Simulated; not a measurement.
Response to strain in BeTe

The reference is BeTe in the zinc blende structure (space group F-43m, No. 216; a = 5.6637 Å). Axes: x, y, z lie along the cube axes.

Strains are applied to the cell and any free atomic positions relax; under biaxial strain the out-of-plane vector relaxes too; under stress the whole cell relaxes.

The values are results of Kohn–Sham DFT with the PBE functional, run with PAW and 420 eV plane waves, without spin-orbit coupling, not measurements.

Notes on the quantities. energy relative to the base: free energy F.

```tsv
variant	energy relative to the base	band gap	gap character	smallest direct gap
base	0 meV/atom	2.03 eV	–	3.64 eV
biaxial strain +1.02 %, plane normal [001], relaxed out of plane	+1.5 meV/atom	1.92 eV	indirect, Γ → M	3.55 eV
biaxial strain −0.90 %, plane normal [111], relaxed out of plane	+1.6 meV/atom	1.96 eV	indirect, Γ → F	3.48 eV
biaxial strain +0.55 %, plane normal [111], relaxed out of plane	+0.6 meV/atom	2.01 eV	indirect, Γ → F	3.56 eV
uniaxial strain ε_yy = +5.81 %	+22 meV/atom	1.94 eV	indirect, Γ → X	3.18 eV
tensor shear ε_yz = −3.44 %	+17 meV/atom	1.52 eV	indirect, Γ → X	2.88 eV
uniaxial stress, 1 GPa tension along x	+0.9 meV/atom	1.98 eV	indirect, Γ → X	3.60 eV
uniaxial stress, 1 GPa compression along x	+0.9 meV/atom	1.88 eV	indirect, Γ → M	3.56 eV
tensor shear ε_xy = +0.47 %	+0.3 meV/atom	1.99 eV	indirect, Γ → X	3.56 eV
uniaxial stress, 8 GPa tension along z	+55 meV/atom	1.69 eV	indirect, Γ → X	2.98 eV
```

Spin-orbit coupling, missing from the scalar runs, can matter with Te. Beyond what the load breaks, stability against distortions was not tested. k-point labels follow each cell's own Brillouin zone.
